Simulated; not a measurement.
A structure of Si 3C slid on a shuffle plane off equilibrium:

```yaml
crystal:
  lattice:
    - [3.86787, 0.00000, 0.00000]
    - [-1.93394, 3.34968, 0.00000]
    - [1.54715, 0.00000, 18.94864]
  atoms:
    - { symbol: Si, position: [0.00000, 0.00000, 0.00000] }
    - { symbol: Si, position: [0.95000, 0.00000, 0.12500] }
    - { symbol: Si, position: [0.26667, 0.66667, 0.16667] }
    - { symbol: Si, position: [0.21667, 0.66667, 0.29167] }
    - { symbol: Si, position: [0.53333, 0.33333, 0.33333] }
    - { symbol: Si, position: [0.48333, 0.33333, 0.45833] }
    - { symbol: Si, position: [0.80000, 0.00000, 0.50000] }
    - { symbol: Si, position: [0.75000, 0.00000, 0.62500] }
    - { symbol: Si, position: [0.06667, 0.66667, 0.66667] }
    - { symbol: Si, position: [0.01667, 0.66667, 0.79167] }
    - { symbol: Si, position: [0.33333, 0.33333, 0.83333] }
    - { symbol: Si, position: [0.68333, 0.33333, 0.95833] }
```

These are PBE (plane waves to 420 eV, PAW) values and carry that method's errors. No spin–orbit coupling. Its k-point mesh 9×9×2, Fermi–Dirac width 0.01 eV.

**Question.** What forces act on the atoms (eV/Å, in the order given)?

**Answer.** 
```csv
atom,Fx,Fy,Fz
Si1,0.110,-0.092,-0.008
Si2,-0.127,-0.111,0.154
Si3,0.016,0.010,-0.058
Si4,-0.022,-0.015,0.054
Si5,0.003,0.008,-0.053
Si6,-0.003,-0.008,0.053
Si7,0.022,0.015,-0.054
Si8,-0.016,-0.010,0.058
Si9,0.127,0.111,-0.154
Si10,-0.110,0.092,0.008
Si11,0.841,-0.054,0.536
Si12,-0.841,0.054,-0.536
```
